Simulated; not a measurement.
rock salt PbTe, (001) cell, strained to SrTe -2.0% (held in plane at the lattice of SrTe strained by -2 %): strain +0.25 and +0.25 % in plane, -0.04 % along the normal after relaxing.

```
CELL_PARAMETERS angstrom
      4.65672     0.00000     0.00000
      0.00000     4.65672     0.00000
      0.00000     0.00000     6.56687
ATOMIC_POSITIONS crystal
  Pb 0.00000 0.00000 0.00000
  Te 0.50000 0.50000 0.00000
  Pb 0.50000 0.50000 0.50000
  Te 0.00000 0.00000 0.50000
```

Levels used, each named beside its values: PBE (plane waves to 420 eV, PAW); r2SCAN (plane waves to 500 eV, PAW); PBE with spin-orbit coupling (plane waves to 420 eV, PAW); HSE06 (plane waves to 420 eV, PAW); HSE06 with spin-orbit coupling (plane waves to 420 eV, PAW). Geometries and values that name no level are of the first. Values not marked SOC have no spin–orbit coupling. Its k-point mesh 7×7×5, Fermi–Dirac width 0.01 eV. HSE06 ran on meshes of its own (4×4×3); its edges and gaps are taken over the mesh and over extra points off it, mostly where PBE has its edges.

All levels ran on one geometry.

```csv
level,mesh,gap (eV),valence edge over the mean potential (eV),conduction edge (eV)
PBE,7×7×5,0.84,1.64,2.47
r2SCAN,7×7×5,1.13,1.51,2.63
HSE06,4×4×3,?,?,?
PBE+SOC,7×7×5,under 0.05,–,–
HSE06+SOC,4×4×3,?,?,?
```

**Question.** Fill in the missing entries.

**Answer.** 
- HSE06, gap (eV): 1.24
- HSE06, valence edge over the mean potential (eV): 1.36
- HSE06, conduction edge (eV): 2.60
- HSE06+SOC, gap (eV): 0.29
- HSE06+SOC, valence edge over the mean potential (eV): 1.47
- HSE06+SOC, conduction edge (eV): 1.75
